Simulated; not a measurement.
# Defect calculation: H interstitial in CuAl2 (I4/mcm)

The numbers are results of PBE, PAW (plane waves to 420 eV), not measurements. Set-up: 48-site cell; 4×4×4 shifted k-points; start: void with 4Al nearest, no. 1; no Hubbard U; energies good to tenths of an eV; the relaxation kept the symmetry of the starting site; relaxed from one start, so a lower configuration may exist; flagged in the runs: a host that isn't quite at rest in this cell.

Neighbours after relaxation, in Å: of the H atom: Al 1.67, Al 1.67, Al 2.58, Al 2.58, Al 2.95, Al 2.95.

Formation energies E_f are those of the neutral cell. Chemical conditions: Al-rich (Δμ(H) = -0.003 eV, bounded by AlH3 (R-3c); only phases computed here count, gases as isolated molecules at 0 K). Reference phases: H: H2 molecule in a box.

The name describes the start; the neighbours show where the added atom ended.

| charge | moment (μB) | largest move off a lattice site (Å) | E_f, Al-rich (eV) |
|---|---|---|---|
| 0 | not spin-polarised | 0.28 | 0.40 |

Flagged in the runs: a host that isn't quite at rest in this cell.
